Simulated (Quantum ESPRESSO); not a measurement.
# How a calculation on FeS₂ (Pa-3, 12 atoms in the cell) responds to its settings

```yaml
crystal:
  lattice:
    - [5.28187, 0.00000, 0.00000]
    - [0.00000, 5.28187, 0.00000]
    - [0.00000, 0.00000, 5.28187]
  atoms:
    - { symbol: Fe, position: [0.00000, 0.50000, 0.50000] }
    - { symbol: Fe, position: [0.50000, 0.50000, 0.00000] }
    - { symbol: Fe, position: [0.50000, 0.00000, 0.50000] }
    - { symbol: Fe, position: [0.00000, 0.00000, 0.00000] }
    - { symbol: S, position: [0.38538, 0.11462, 0.88538] }
    - { symbol: S, position: [0.61462, 0.88538, 0.11462] }
    - { symbol: S, position: [0.11462, 0.88538, 0.38538] }
    - { symbol: S, position: [0.88538, 0.11462, 0.61462] }
    - { symbol: S, position: [0.88538, 0.38538, 0.11462] }
    - { symbol: S, position: [0.11462, 0.61462, 0.88538] }
    - { symbol: S, position: [0.61462, 0.61462, 0.61462] }
    - { symbol: S, position: [0.38538, 0.38538, 0.38538] }
```

Base run A: LDA (PW92), PseudoDojo standard norm-conserving (LDA) pseudopotentials run with Quantum ESPRESSO, self-consistent single point. All runs are without spin polarisation, which holds iron in the non-magnetic low-spin state of pyrite; at large U a magnetic state may lie lower, and it was not tried.

Its settings: ecutwfc = 90 Ry; occupations = smearing; smearing = fd; degauss = 0.0036749 Ry; potentials = {Fe: Fe.upf, S: S.upf}; K_POINTS = automatic 3 3 3 0 0 0; conv_thr = 1e-10 Ry.

The starting cell comes from a database of computed structures (which also holds hypothetical and non-ambient phases and stackings), without a prior relaxation at this level. Its lattice was rescaled by a random factor within 2.5 % of one.

A dash stands where there is no value to compare (another energy zero or no entropy term, no result, no spin, no clean gap, or a mesh too coarse for one). 

Runs:
- B: HUBBARD: default → ortho-atomic; U Fe-3d 1 eV [LDA (PW92)+U]
- C: HUBBARD: default → ortho-atomic; U Fe-3d 2 eV [LDA (PW92)+U]
- D: HUBBARD: default → ortho-atomic; U Fe-3d 3 eV [LDA (PW92)+U]
- E: HUBBARD: default → ortho-atomic; U Fe-3d 4 eV [LDA (PW92)+U]
- F: HUBBARD: default → ortho-atomic; U Fe-3d 5 eV [LDA (PW92)+U]
- G: HUBBARD: default → ortho-atomic; U Fe-3d 6 eV [LDA (PW92)+U]
- H: HUBBARD: default → ortho-atomic; U Fe-3d 7 eV [LDA (PW92)+U]
- I: HUBBARD: default → ortho-atomic; U Fe-3d 8 eV [LDA (PW92)+U]

```json
[
 {"run": "A", "pressure (GPa)": "0.56", "largest force (eV/Å)": "0.783", "gap on the mesh (eV)": "0.603", "Hubbard energy (eV/atom)": "–"},
 {"run": "B", "pressure (GPa)": "0.93", "largest force (eV/Å)": "0.609", "gap on the mesh (eV)": "0.823", "Hubbard energy (eV/atom)": "0.282"},
 {"run": "C", "pressure (GPa)": "1.73", "largest force (eV/Å)": "0.416", "gap on the mesh (eV)": "1.064", "Hubbard energy (eV/atom)": "0.539"},
 {"run": "D", "pressure (GPa)": "3.00", "largest force (eV/Å)": "0.212", "gap on the mesh (eV)": "1.312", "Hubbard energy (eV/atom)": "0.771"},
 {"run": "E", "pressure (GPa)": "4.73", "largest force (eV/Å)": "0.003", "gap on the mesh (eV)": "1.469", "Hubbard energy (eV/atom)": "0.976"},
 {"run": "F", "pressure (GPa)": "6.85", "largest force (eV/Å)": "0.202", "gap on the mesh (eV)": "1.541", "Hubbard energy (eV/atom)": "1.155"},
 {"run": "G", "pressure (GPa)": "9.30", "largest force (eV/Å)": "0.396", "gap on the mesh (eV)": "1.585", "Hubbard energy (eV/atom)": "1.311"},
 {"run": "H", "pressure (GPa)": "11.98", "largest force (eV/Å)": "0.577", "gap on the mesh (eV)": "1.614", "Hubbard energy (eV/atom)": "1.445"},
 {"run": "I", "pressure (GPa)": "14.84", "largest force (eV/Å)": "0.742", "gap on the mesh (eV)": "1.635", "Hubbard energy (eV/atom)": "1.562"}
]
```

Run D against A: The pressure goes from 0.56 to 3.00 GPa, the largest force goes from 0.783 to 0.212 eV/Å and the gap on the mesh goes from 0.603 to 1.312 eV.

Run E against A: The pressure goes from 0.56 to 4.73 GPa, the largest force goes from 0.783 to 0.003 eV/Å and the gap on the mesh goes from 0.603 to 1.469 eV.

Run I against A: The pressure goes from 0.56 to 14.84 GPa, the largest force goes from 0.783 to 0.742 eV/Å and the gap on the mesh goes from 0.603 to 1.635 eV.
